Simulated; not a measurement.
KNbO3 under load (space group P4/mmm: the non-polar perovskite with Nb held at the centre of its octahedron, whereas the real crystal is ferroelectric and orthorhombic at room temperature), PBEsol with spin-orbit coupling, rigid bands. Condition of this run: uniaxial stress zz = 1 GPa (compression positive) (the target of the relaxation). Band gap 1.49 eV, N_c = 2.60e19 cm⁻³ and N_v = 3.83e20 cm⁻³ at 300 K, conductivity masses along y (a = (3.99, 0.00, 0.00) Å; b = (0.00, 3.99, 0.00) Å; c = (0.00, 0.00, 3.98) Å) of 0.451 mₑ (electrons) and 1.95 mₑ (holes). Take k_BT = 0.02585 eV.

Task: What built-in voltage has an abrupt junction with N_A = 1e17 and N_D = 1e18 cm⁻³, all dopants ionised?

Result: V_bi = E_g/e − (k_BT/e) ln(N_c N_v/(N_A N_D)) = 1.49 − 0.02585 × 11.51 = 1.19 V, for the computed gap.

Task: Find the intrinsic carrier density and the intrinsic Fermi level.

Result: n_i = √(N_c N_v) exp(−E_g/2k_BT) = 9.98e19 × exp(−28.82) = 3.0e7 cm⁻³. The level lies (k_BT/2) ln(N_v/N_c) = 35 meV from mid-gap (positive towards the conduction band). Each 0.1 eV added to the gap lowers n_i by a factor of 6.9.

Task: What thermal injection velocity √(2k_BT/πm) limits a ballistic channel along the direction named?

Result: 8.01e6 cm/s for electrons and 3.85e6 cm/s for holes, a ratio of √(m_h/m_e) = 2.08, for dilute carriers.

Rigid bands with the computed gap, which PBEsol makes too small, so that V_bi comes out too low and n_i far too high; masses take one relaxation time for all states.
